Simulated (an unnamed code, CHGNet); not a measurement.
Lattice constant a of NiAs-type CoSb at several levels of theory

No measured value is used here.

| level (code) | value (Å) |
|---|---|
| CHGNet 0.3.0 | 3.972 |
| LDA (unnamed code) | … |
| PBE (unnamed code) | … |
| PBEsol+SOC (unnamed code) | 3.825 |
| r²SCAN (unnamed code) | 3.848 |
| r²SCAN+SOC (unnamed code) | 3.849 |
| PBE0 (unnamed code) | 3.808 |

Q: What belongs in the gaps?

A: 
- LDA (unnamed code), value (Å): 3.789
- PBE (unnamed code), value (Å): 3.881

The crystal itself was run without spin with LDA, PBE, r²SCAN, PBE0; a magnetic state was not tried in these runs. PBE0: the run has no spin polarisation, so it can have missed a magnetic state. Cutoffs and k meshes differ between the levels. The unnamed code's density-functional and Hartree–Fock values are scalar-relativistic unless marked +SOC, with PAW data made under PBE.

Machine-learned potentials (CHGNet 0.3.0) are trained on DFT data: a solid inside that data is no test of them.
